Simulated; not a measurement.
## Response to strain in SnO2

Base system: SnO$_{2}$ in the rutile structure (space group P4_2/mnm, No. 136; a = 4.828 Å, c = 3.238 Å). Axes: x, y, z lie along a, b, c of the conventional cell.

Strains are applied to the cell and any free atomic positions relax; under stress the whole cell relaxes.

All numbers come from PBE, no spin-orbit coupling, earlier PAW set.

Notes on the quantities. energy relative to the base: free energy F.

```tsv
case	energy relative to the base	band gap	volume per atom
base	0 meV/atom	0.68 eV	12.58 Å³
isotropic strain +3.67 %	+72 meV/atom	zero	14.01 Å³
uniaxial strain ε_zz = −0.67 %	+0.7 meV/atom	0.77 eV	12.49 Å³
uniaxial strain ε_zz = +3.48 %	+16 meV/atom	0.21 eV	13.01 Å³
uniaxial stress, 3 GPa tension along z	+1.3 meV/atom	0.60 eV	12.61 Å³
uniaxial stress, 8 GPa tension along x	+21 meV/atom	0.76 eV	12.81 Å³
tensor shear ε_yz = +3.83 %	+19 meV/atom	0.67 eV	12.56 Å³
```

Stability under load was not tested beyond the relaxation. The final runs are not spin-polarised. Gaps under 0.05 eV, about the width of the smearing, are given as zero. A zero or small gap of SnO2 under isotropic strain +3.67 % and SnO2 under uniaxial strain ε_zz = +3.48 % can be the functional's error rather than a property of the material.
